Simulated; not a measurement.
## A computed series for BaS: response to strain

The reference is BaS in the rock salt structure (space group Fm-3m, No. 225; a = 6.429 Å). Axes: x, y, z lie along the cube axes.

Strains are applied to the cell and any free atomic positions relax; under biaxial strain the out-of-plane vector relaxes too.

Level of theory: PBE (plane waves to 420 eV, PAW, no spin-orbit coupling).

Notes on the quantities. energy relative to the base: free energy F; pressure: mean of the normal stresses, compression positive.

```tsv
variant	energy relative to the base	band gap	pressure
base	0 meV/atom	2.23 eV	-0.01 GPa
biaxial strain −2.50 %, plane normal [111], relaxed out of plane	+9.4 meV/atom	2.14 eV	1.24 GPa
biaxial strain −2.08 %, plane normal [111], relaxed out of plane	+6.5 meV/atom	2.16 eV	1.02 GPa
biaxial strain −1.25 %, plane normal [111], relaxed out of plane	+2.3 meV/atom	2.19 eV	0.60 GPa
biaxial strain −0.83 %, plane normal [111], relaxed out of plane	+1.0 meV/atom	2.21 eV	0.39 GPa
biaxial strain +0.42 %, plane normal [111], relaxed out of plane	+0.3 meV/atom	2.23 eV	-0.20 GPa
biaxial strain +1.25 %, plane normal [111], relaxed out of plane	+2.3 meV/atom	2.21 eV	-0.58 GPa
biaxial strain +1.67 %, plane normal [111], relaxed out of plane	+4.0 meV/atom	2.20 eV	-0.75 GPa
biaxial strain +2.08 %, plane normal [111], relaxed out of plane	+6.1 meV/atom	2.20 eV	-0.93 GPa
biaxial strain +2.50 %, plane normal [111], relaxed out of plane	+8.8 meV/atom	2.19 eV	-1.10 GPa
```

No phonon test of stability was made.

The program is a quantum-chemistry and plane-wave code.
